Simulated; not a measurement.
A calculation on MoS2 (P-6m2, No. 187, 9 atoms in the cell; start mp-1025874, three MoS2 layers with a wide empty gap between one stack of three and the next; a measured phase of this formula has another space group) returned lattice constant a 3.121 Å, cohesive energy 6.28 eV/atom, band gap 0.95 eV.

Which level of theory produced these numbers?
A. LDA
B. r²SCAN
C. PBEsol
D. r²SCAN+rVV10

A, LDA

The others give: r²SCAN 3.184 Å, 4.82 eV/atom, 1.26 eV; r²SCAN+rVV10 3.172 Å, 5.03 eV/atom, 1.11 eV; PBEsol 3.141 Å, 5.60 eV/atom, 1.18 eV.

Each level is at the cell where its own relaxation stopped. With LDA, PBEsol and r²SCAN the empty gap stayed open (c 27.642, 28.016 and 28.421 Å), since forces across it are almost nil; these lengths are left over from the start and are not equilibrium lattice parameters of bulk MoS2. Only r²SCAN+rVV10, which has long-range dispersion, closed the gap (c 19.242 Å), so its band gap is that of a bulk-like stack and the others' are those of separated three-layer slabs.

Levels without +SOC have no spin–orbit coupling; where heavier elements are present it shifts gaps, mostly down, and can invert bands. Density-functional gaps are differences of (generalised) Kohn–Sham levels.

The crystal itself was run without spin with r²SCAN, r²SCAN+rVV10, PBEsol, LDA; a magnetic state was not tried in these runs.

Caveats: the relaxation could not lower the start's symmetry, so the cell can be a saddle point above a distorted one (r²SCAN, r²SCAN+rVV10, PBEsol, LDA). The program's density-functional and Hartree–Fock values are scalar-relativistic unless marked +SOC, with PAW data made under PBE.

A start named mp-… is a Materials Project structure, which need not be a measured phase.
